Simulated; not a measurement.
Start of a relaxation of (Si)2/(AlP)6 zinc blende (110) superlattice on Si:

```
CELL_PARAMETERS angstrom
      3.86904     0.00000     0.00000
      0.00000     5.46735     0.00000
      0.00000     0.00000    15.62046
ATOMIC_POSITIONS crystal
  Si 0.00000 0.00000 0.00000
  Si 0.50000 0.25000 0.00000
  Si 0.50000 0.50000 0.12385
  Si 0.00000 0.75000 0.12385
  Al 0.00000 0.00000 0.24846
  P  0.50000 0.25000 0.24846
  Al 0.50000 0.50000 0.37385
  P  0.00000 0.75000 0.37385
  Al 0.00000 0.00000 0.49923
  P  0.50000 0.25000 0.49923
  Al 0.50000 0.50000 0.62462
  P  0.00000 0.75000 0.62462
  Al 0.00000 0.00000 0.75000
  P  0.50000 0.25000 0.75000
  Al 0.50000 0.50000 0.87539
  P  0.00000 0.75000 0.87539
```

Level of theory: PBE (plane waves to 420 eV, PAW). Spin–orbit coupling is left out. Its k-point mesh 6×5×2, Fermi–Dirac width 0.01 eV.

Held fixed: cell quantities a, b, angles; free forces relaxed under 0.02 eV/Å.

Task: What does it relax into, and how much energy is released?

Result: The energy falls by 0.169 eV, and the end has space group Pmn2_1, which the start had and the run cannot lower.

```
CELL_PARAMETERS angstrom
      3.86904     0.00000     0.00000
      0.00000     5.46735     0.00000
      0.00000     0.00000    15.63736
ATOMIC_POSITIONS crystal
  Si 0.00000 0.97491 0.00006
  Si 0.50000 0.22302 0.00135
  Si 0.50000 0.47491 0.12378
  Si 0.00000 0.72302 0.12250
  Al 0.00000 0.99952 0.24719
  P  0.50000 0.25629 0.24933
  Al 0.50000 0.51174 0.37373
  P  0.00000 0.76253 0.37524
  Al 0.00000 0.01028 0.50013
  P  0.50000 0.26170 0.49856
  Al 0.50000 0.51028 0.62371
  P  0.00000 0.76170 0.62529
  Al 0.00000 0.01174 0.75011
  P  0.50000 0.26253 0.74861
  Al 0.50000 0.49952 0.87666
  P  0.00000 0.75629 0.87451
```
